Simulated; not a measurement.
# Corundum In₂O₃ (high-pressure phase)

Calculation: rVV10 (plane waves, PAW).

Numerical settings: plane-wave cutoff 500 eV, scalar-relativistic PAW data made under PBE.

Cell: relaxed at this level.

| Quantity | Value |
|---|---|
| equilibrium volume per atom | 13.36 Å³/atom |
| lattice constant a | 5.603 Å |
| c axis length | 14.741 Å |

Note: the volume lies 6 % above that of the published cell.

Spin–orbit coupling is not included.
